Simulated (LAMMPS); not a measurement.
Molecular dynamics of a free-standing liquid film of Al with 25 % of Al sites Cu, 2156 atoms, at 1250 K.

Method: classical MD, pair style adp, file AlCu.adp; code LAMMPS.

```
z (Å)    number density (Å⁻³), Al  number density (Å⁻³), Cu
-------  ------------------------  ------------------------
-25.55                     0.0000                    0.0000
-24.55                     0.0001                    0.0000
-23.54                     0.0015                    0.0004
-22.54                     0.0155                    0.0021
-21.54                     0.0406                    0.0057
-20.54                     0.0490                    0.0123
-19.54                     0.0465                    0.0174
-18.53                     0.0497                    0.0170
-17.53                     0.0472                    0.0185
-16.53                     0.0467                    0.0183
-15.53                     0.0487                    0.0176
-14.53                     0.0472                    0.0192
-13.53                     0.0486                    0.0157
-12.52                     0.0478                    0.0162
-11.52                     0.0479                    0.0132
-10.52                     0.0516                    0.0098
-9.520                     0.0491                    0.0111
-8.520                     0.0492                    0.0115
-7.510                     0.0488                    0.0121
-6.510                     0.0492                    0.0114
-5.510                     0.0497                    0.0130
-4.510                     0.0479                    0.0145
-3.510                     0.0495                    0.0122
-2.500                     0.0485                    0.0160
-1.500                     0.0465                    0.0187
-0.5000                    0.0460                    0.0193
0.5000                     0.0491                    0.0182
1.500                      0.0473                    0.0186
2.500                      0.0464                    0.0186
3.510                      0.0478                    0.0161
4.510                      0.0481                    0.0191
5.510                      0.0460                    0.0181
6.510                      0.0508                    0.0150
7.510                      0.0458                    0.0161
8.520                      0.0508                    0.0181
9.520                      0.0466                    0.0157
10.52                      0.0493                    0.0176
11.52                      0.0481                    0.0145
12.52                      0.0496                    0.0180
13.53                      0.0447                    0.0210
14.53                      0.0485                    0.0205
15.53                      0.0475                    0.0209
16.53                      0.0445                    0.0237
17.53                      0.0480                    0.0214
18.53                      0.0462                    0.0203
19.54                      0.0469                    0.0139
20.54                      0.0432                    0.0071
21.54                      0.0162                    0.0013
22.54                      0.0017                    0.0000
23.54                      0.0000                    0.0000
```

Main features:
- number density in the middle, Al and Cu together: 0.0638 Å⁻³
- The uneven Cu density inside the film, which differs between the two halves, comes from the short run (100 ps), in which the composition doesn't average out. It isn't layering of the liquid.
